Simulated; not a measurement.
An input (PBE (PAW; 420 eV plane waves; no spin-orbit coupling)):

Input:
```yaml
crystal:
  lattice:
    - [0, 2.9171126319, 2.9171126319]
    - [2.9171126319, 0, 2.9171126319]
    - [2.9171126319, 2.9171126319, 0]
  atoms:
    - { symbol: Se, position: [0, 0, 0] }
    - { symbol: Cu, position: [0.25, 0.25, 0.25] }
    - { symbol: Cu, position: [0.75, 0.75, 0.75] }
basis: { ecutwfc: 420, ecutrho_ratio: 4, xc_grid: 2, fft_grid_basis: typed }
kpoints: { mp_grid: { grid: [14, 14, 14] } }
hamiltonian:
  xc: pbe
  dispersion: none
  pseudopotentials: { kind: paw }
scf: { occupations: { method: fermi_dirac, width: 0.05 }, convergence: { dr2_threshold: 0.0000000003 } }
output: { forces: true, stress: true }
checkpoint: { write: state.ck, write_every: 1000 }
```

**Question.** Which symmetry and how many k-points will the program report, and about how many plane waves at Γ?

**Answer.** Space group Fm-3m (ITA 225) with 48 operations, k-points 104 of 2744, and 941 plane waves at Γ.

Stability against distortions was not tested. All final runs are without spin polarisation. The cell is Cu2Se in the anti-fluorite structure (space group Fm-3m, No. 225; a model cell, its experimental status unchecked).
